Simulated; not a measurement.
Consider a (110) superlattice of 7 layers of AlAs and 13 of ZnSe (both in the zinc blende type), in-plane lattice that of Ge; the cell holds Al7As7Zn13Se13; the substrate's cell, relaxed on its own mesh, departs from cubic by 0.3 %. Offsets are the edge of ZnSe less that of AlAs.

Methods: PBE (plane waves to 420 eV, PAW); HSE06 (plane waves to 420 eV, PAW). Geometries and values that name no level are of the first. Scalar-relativistic, without spin–orbit coupling; PBE gaps are too small against experiment. Its k-point mesh 6×4×1, Fermi–Dirac width 0.01 eV. HSE06 ran on meshes of its own (5×4×5); its edges and gaps are taken over the mesh and over extra points off it, mostly where PBE has its edges.

Predict its period, gap and band alignment.


```
Quantity                                                                                          Result
-----------------------------------------------------------------------  -------------------------------
period                                                                                           40.40 Å
in-plane lattice vector                                                                          4.078 Å
strain of bulk AlAs held on this lattice, in plane and along the normal  +0.66 and +0.39 %, then -0.26 %
strain of bulk ZnSe held on this lattice, in plane and along the normal  +0.59 and +0.31 %, then -0.29 %
PBE gap of the superlattice over the mesh and listed points off it                               0.97 eV
valence offset, ZnSe less AlAs (PBE)                                                            -0.43 eV
conduction offset, ZnSe less AlAs (PBE)                                                         -0.81 eV
alignment (PBE)                                                                      type II (staggered)
valence offset, ZnSe less AlAs (HSE06 edges on the PBE line-up)                                 -0.62 eV
conduction offset, ZnSe less AlAs (HSE06 edges on the PBE line-up)                              -0.53 eV
alignment (HSE06 edges on the PBE line-up)                                           type II (staggered)
```
